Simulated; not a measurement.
In a bare Cu wire along [100], 25 atoms a period, spin-degenerate bands cross the Fermi level 19 times between Γ and the zone edge.

Method: PBE (plane waves to 420 eV, PAW). Mesh 1×1×18. No spin polarisation. One-dimensional cell, images about 10 Å apart. An idealised model, cut from fcc Cu along [100] but no longer fcc: it has shortened along its axis to a period of 2.56 Å and taken a body-centred tetragonal packing, on which the number of crossings rests. Its symmetry and the number of atoms a period were held, so it need not be a minimum against all distortions.

Task: What are the conductance and the two-terminal resistance of a perfect, endless piece?

Result: Each crossing on the half of the zone with k > 0 has a partner at −k, so it gives one mode in each direction. Counting spin there are 38 modes, each carrying e²/h = 38.74 μS. G = 38 × 38.74 = 1472.1 μS and R = 1/G = 0.68 kΩ, whatever the length. Scattering by phonons, roughness and contacts can only raise R.
